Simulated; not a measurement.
Here is the system:

```
CELL_PARAMETERS angstrom
      0.00000     3.20463     3.28475
      3.20463     0.00000     3.28475
      3.20463     3.20463     0.00000
ATOMIC_POSITIONS crystal
  Sn 0.00000 0.00000 0.00000
  Te 0.50000 0.50000 0.50000
```

No spin polarisation.

The values are results of DFT with PBE, PAW potentials and a 420 eV plane-wave cutoff, no spin-orbit coupling, not measurements. Settings: 13×13×13 k-points, 0.05 eV Fermi–Dirac smearing.

### Question
Estimate the gap character.

### Answer
Direct at N.

### Question
Predict the stress (xx, yy, zz, yz, xz, xy; compression positive).

### Answer
(-0.09, -0.09, -2.44, 0.00, 0.00, 0.00) GPa.

Spin-orbit coupling, missing from the scalar runs, can matter with Te. The cells carry an imposed strain or load. Stability against distortions was not tested. The cell was made from SnTe in the rock salt structure (space group Fm-3m, No. 225) by this change: uniaxial strain ε_zz = +2.50 %. A zero or small gap of SnTe can be the functional's error rather than a property of the material.
